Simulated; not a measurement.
This concerns the energy change from cell B to cell A (2 Ir replaced by Cu, in a slab cell with one atom a plane). Reaction: cell B + 2 Cu (fcc) → cell A + 2 Ir (fcc). A negative value means that the right-hand side lies lower.

Cell A: a stack of composition Co3Cu2Pt6 built on Pt (fcc, Fm-3m) (111), with 6 atoms on that crystal's sites, 11 atoms, hexagonal cell of 2.81 Å (6.8 Å²), symmetry P3m1, 21.1 Å thick under 16 Å of vacuum, in-plane vectors held at the crystal's, which may strain the added film; planes from bottom to top: Pt × 6 | Co × 3 | Cu × 2, its two faces unlike (dipole correction applied); spin state with PBE: parallel moments, net moment 5.8 μB a cell, k-point mesh 19×19×1.
```
Co3Cu2Pt6
1.0
    2.80863     0.00000     0.00000
    1.40432     2.43235     0.00000
    0.00000     0.00000    37.59356
Pt Co Cu
6 3 2
Direct
  0.00000   0.00000   0.21589
  0.33333   0.33333   0.27731
  0.66667   0.66667   0.33794
  0.00000   0.00000   0.39874
  0.33333   0.33333   0.46003
  0.66667   0.66667   0.52227
  0.00000   0.00000   0.57727
  0.33333   0.33333   0.62687
  0.66667   0.66667   0.67509
  0.00000   0.00000   0.72751
  0.33333   0.33333   0.77820
```

Cell B: a stack of composition Co3Ir2Pt6 built on Pt (fcc, Fm-3m) (111), with 6 atoms on that crystal's sites, 11 atoms, hexagonal cell of 2.81 Å (6.8 Å²), symmetry P3m1, 21.5 Å thick under 16 Å of vacuum, in-plane vectors held at the crystal's, which may strain the added film; planes from bottom to top: Pt × 6 | Co × 3 | Ir × 2, its two faces unlike (dipole correction applied); spin state with PBE: parallel moments, net moment 5.7 μB a cell, k-point mesh 19×19×1.
```
CELL_PARAMETERS angstrom
      2.80863     0.00000     0.00000
      1.40432     2.43235     0.00000
      0.00000     0.00000    37.89720
ATOMIC_POSITIONS crystal
  Pt 0.00000 0.00000 0.21397
  Pt 0.33333 0.33333 0.27489
  Pt 0.66667 0.66667 0.33503
  Pt 0.00000 0.00000 0.39534
  Pt 0.33333 0.33333 0.45615
  Pt 0.66667 0.66667 0.51789
  Co 0.00000 0.00000 0.57252
  Co 0.33333 0.33333 0.62118
  Co 0.66667 0.66667 0.67054
  Ir 0.00000 0.00000 0.72425
  Ir 0.33333 0.33333 0.78121
```

Reference: Ir (fcc, Fm-3m), 1 atom in the cell; spin state with PBE: run without spin, k-point mesh 26×26×26 on the run's own vectors. Conventional cell: a = b = c = 3.8716 Å, α = β = γ = 90.00°.

Reference: Cu (fcc, Fm-3m), 1 atom in the cell; spin state with PBE: run without spin, k-point mesh 28×28×28 on the run's own vectors. Conventional cell: a = b = c = 3.630 Å, α = β = γ = 90.00°.

Plane-wave PAW calculations with the program, its default PAW set, cutoff 420 eV. The structures are at rest with PBE, within the held lattices. Neutral cells; Fermi-Dirac smearing of at most 0.10 eV in the solids, energies taken to zero width. A dispersion term (D3(BJ), or D4 for r2SCAN) was computed beside these levels and is taken off wherever the name lacks it. No zero-point or thermal terms. No structure search was made; lower ones may exist. Spin-orbit coupling is left out. Spin states are those reached from the starting moments, not proven ground states. Values are for these cell sizes. Cell A has symmetry P3m1 and got no random move, so less symmetric positions, which may lie lower, weren't tried. Cell B has symmetry P3m1 and got no random move, so less symmetric positions, which may lie lower, weren't tried.

Question: Estimate the value that PBE returns for this input.

Answer: -0.21 eV, for cell B + 2 Cu (fcc) → cell A + 2 Ir (fcc).
